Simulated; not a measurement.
# HfSiO4: element substitutions

The parent structure is HfSiO4 (space group I4_1/amd, No. 141; a = 6.5819 Å, c = 5.9715 Å).

Each row replaces one element on all its sites; cell and atoms are relaxed.

The values are results of r2SCAN (PAW, scalar-relativistic without spin-orbit coupling), not measurements.

### Question
Only one of these keeps a band gap. Which?
(A) O → F
(B) Si → Re
(C) Hf → Zr

### Answer
C, Hf → Zr. Computed: Si → Re: zero; Hf → Zr: 5.25 eV; O → F: zero

With Hf present, leaving out spin-orbit coupling can change the band edges. Whether these cells are dynamically stable was not tested. As relaxed here, HfReO4 and HfSiF4 are hypothetical phases, not in the database extracts checked. No Hubbard U is applied, and correlation can decide whether such a compound is a metal. The final runs are not spin-polarised. HfSiF4 changed shape or symmetry markedly on relaxing and may have left the parent's structure type. HfSiF4 has a high density of states at the Fermi level and may be magnetic at this level. A zero or small gap of HfSiF4 can be the functional's error rather than a property of the material.
